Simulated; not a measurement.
A working input for SiS₂ (Ibam, 6 atoms in the cell) (DFT, PBE, plane waves, PAW files):

Input:
```yaml
# SiS2
crystal:
  lattice:
    - [-2.89855000, 4.95120700, 2.79738200]
    - [2.89855000, -4.95120700, 2.79738200]
    - [2.89855000, 4.95120700, -2.79738200]
  atoms:
    - { symbol: Si, position: [0.75000000, 0.75000000, 0.00000000] }
    - { symbol: Si, position: [0.25000000, 0.25000000, 0.00000000] }
    - { symbol: S, position: [0.88475000, 0.79856000, 0.68331000] }
    - { symbol: S, position: [0.11525000, 0.20144000, 0.31669000] }
    - { symbol: S, position: [0.61525000, 0.29856000, 0.91381000] }
    - { symbol: S, position: [0.38475000, 0.70144000, 0.08619000] }
basis:
  ecutwfc: 420.0
kpoints:
  mp_grid:
    grid: [6, 6, 6]
hamiltonian:
  xc: pbe
  pseudopotentials:
    paw: { folder: ./paw }
    kind: paw
scf:
  occupations:
    method: fermi_dirac
    width: 0.05
output:
  forces: true
  eigenvalues: true
  stress: true
```

The run converged in 8 iterations: free energy E − TS (on the zero of these files) -4883.8989 eV; top of the valence band (on the code's own zero) 2.15 eV; gap on the k-point mesh 2.92 eV; pressure 0.33 GPa; largest force (vector length) 0.062 eV/Å. Each of these slips is then made, one at a time:

(1)
```diff
+total_charge: 2.0
```

(2)
```diff
-    - [-2.89855000, 4.95120700, 2.79738200]
-    - [2.89855000, -4.95120700, 2.79738200]
-    - [2.89855000, 4.95120700, -2.79738200]
+    - [-1.53384700, 2.62006600, 1.48031100]
+    - [1.53384700, -2.62006600, 1.48031100]
+    - [1.53384700, 2.62006600, -1.48031100]
```

Task: How does each altered input end?

Result: 
(1) An unintended net charge. The run converged in 10 iterations without an error; against the sound input the pressure goes from 0.33 to 2.19 GPa, the largest force goes from 0.062 to 0.517 eV/Å and no clean gap remains on the mesh (levels overlap or are partly filled), against 2.92 eV before.

(2) Cell lengths in the wrong unit (bohr against Å). The run converged in 9 iterations without an error; against the sound input the free energy rises by 61.1 eV/atom, the pressure goes from 0.33 to 3575 GPa, the largest force goes from 0.062 to 207.3 eV/Å and no clean gap remains on the mesh (levels overlap or are partly filled), against 2.92 eV before.

The starting cell comes from a database of computed structures (which also holds hypothetical and non-ambient phases and stackings), without a prior relaxation at this level. Its lattice was rescaled by a random factor within 2.5 % of one. The program's pressure includes its estimate of the finite-basis (Pulay) stress.

Left out of this page: 1 run of the series held back from this collection; 2 runs of the series outside the window shown, repeating another row's setting, or not comparable.
